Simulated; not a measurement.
Surface energy of the (100) (indexed on the two-atom tetragonal cell) surface of TiAl in its 1x1 cell (cut with top plane Al, bottom plane Ti), outermost plane spacing 1.41 Å in the ideal cut, worked from total energies, which count from the potentials' own zero.

Computed with PBE (plane waves to 420 eV, PAW).

Slab: 8 atoms, Al4Ti4, 9.9 Å thick at the start (thin: gaps and levels are the slab's own); k 13x9x1, smearing 0.1 eV, dipole-corrected; all atoms relaxed; held to the start's symmetry, so lower structures may exist; no spin, no spin-orbit, no U.

```tsv
quantity	value
slab, Al4Ti4	-12149.0419 eV
bulk cell, AlTi, on the slab's in-plane mesh	-3037.9788 eV
area of one face	11.492 Å²
```

Task: What surface energy follows, as the mean over the slab's two faces?

Result: the slab holds N = 4 bulk cells, so E(slab) − N·E(bulk) = 2.873 eV. Divided by 2A = 22.98 Å² this is 125.0 meV/Å², and with 1 eV/Å² = 16.02 J/m², γ = 2.00 J/m².
